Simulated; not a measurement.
Consider AlNi3 in the Cu3Au type structure (space group Pm-3m, No. 221; a = 3.567 Å; weakly magnetic (sensitive to the mesh)).

(Cell as relaxed with PBE.)

Levels (PAW): PBE (420 eV, scalar-relativistic without spin-orbit coupling); PBEsol (420 eV, no spin-orbit coupling).

Each level relaxes its own structure.

| base | PBE | PBEsol |
|---|---|---|
| volume per atom | 11.34 Å³ | 10.90 Å³ |
| lattice parameter a | 3.567 Å | 3.519 Å |
| band gap | zero | zero |
| largest site moment | 0.27 μB | 0.24 μB |

One thing is altered: full substitution Ni → B; the structure is relaxed again.

| quantity | PBE | PBEsol |
|---|---|---|
| band gap | zero | (withheld) |
| shortest interatomic distance | 2.235 Å | (withheld) |

**Question.** What does PBEsol give?

**Answer.** 
- band gap, PBEsol: zero
- shortest interatomic distance, PBEsol: 2.224 Å

PBE's shortest interatomic distance lies 0.011 Å above PBEsol's (0.5 %); the two agree on the band gap. Neither level is exact; PBEsol is the comparison here, not a measurement.

Other magnetic orders, which the real material may have, were not ruled out. No phonon test of stability was made. As relaxed here, AlB3 is a hypothetical phase, not in the database extracts checked. Spin-polarised in the final run: PBE base and PBEsol base; the other runs are not.
